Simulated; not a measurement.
## KNbO3 (Pm-3m): band-edge transport data

Here is the system:

```xyz
5
Lattice="3.9962 0.0000 0.0000 0.0000 3.9962 0.0000 0.0000 0.0000 3.9962" Properties=species:S:1:pos:R:3 pbc="T T T"
K      0.0000     0.0000     0.0000
Nb     1.9981     1.9981     1.9981
O      0.0000     1.9981     1.9981
O      1.9981     0.0000     1.9981
O      1.9981     1.9981     0.0000
```

Calculation: r2SCAN with spin-orbit coupling, rigid bands (plane waves, PAW). How the cell was made: cell and atoms relaxed with r2SCAN.

* **band gap**: 1.90 eV
* **electron conductivity mass (300 K, dilute)**: 0.50 mₑ
* **hole conductivity mass (300 K, dilute)**: 2.0 mₑ
* **effective density of states N_c (300 K)**: 3.1e19 cm⁻³
* **effective density of states N_v (300 K)**: 4.3e20 cm⁻³
* **density-of-states mass, electrons**: 1.15 mₑ
* **density-of-states mass, holes**: 6.6 mₑ
* **Seebeck coefficient, n-type 1e19 cm⁻³, 300 K**: -359 μV/K
* **best n-type power factor at 300 K for τ = 10 fs (best axis; densities from 1e16 to 1e21 cm⁻³ tried, whether or not they can be reached)**: 26 μW/(cm·K²) at 3e20 cm⁻³
* **Seebeck coefficient, p-type 1e19 cm⁻³, 300 K**: 554 μV/K

Rigid bands; masses and Seebeck coefficients take one relaxation time τ for all states and one kind of carrier; polarons and phonon drag are left out.

KNbO3 (Pm-3m): a high-temperature phase held by its symmetry.
